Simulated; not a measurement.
**CoSi, response to strain**

Take CoSi (space group P2_13, No. 198; a = 4.431 Å; non-magnetic) as the base. Axes: x, y, z lie along the cube axes.

Strains are applied to the cell and any free atomic positions relax; under biaxial strain the out-of-plane vector relaxes too.

The values are results of PBE/PAW, spin-orbit coupling left out, not measurements.

Candidates:
(a) strain tensor (xx, yy, zz, yz, xz, xy) = (+0.34, +0.21, +0.57, +0.40, −0.21, +1.21) %
(b) strain tensor (xx, yy, zz, yz, xz, xy) = (−1.86, +0.12, −0.01, −0.13, −0.71, +0.88) %
(c) uniaxial strain ε_zz = −4.59 %
(d) biaxial strain +1.30 %, plane normal [001], relaxed out of plane

Notes on the quantities. energy relative to the base: free energy F.

Q: Order them by energy relative to the base, lowest first.

A: (a) strain tensor (xx, yy, zz, yz, xz, xy) = (+0.34, +0.21, +0.57, +0.40, −0.21, +1.21) % (+3.6 meV/atom), (d) biaxial strain +1.30 %, plane normal [001], relaxed out of plane (+4.4 meV/atom), (b) strain tensor (xx, yy, zz, yz, xz, xy) = (−1.86, +0.12, −0.01, −0.13, −0.71, +0.88) % (+6.7 meV/atom), (c) uniaxial strain ε_zz = −4.59 % (+31 meV/atom)

No phonon test of stability was made. Seeded moments were not kept for the base. All final runs are without spin polarisation.
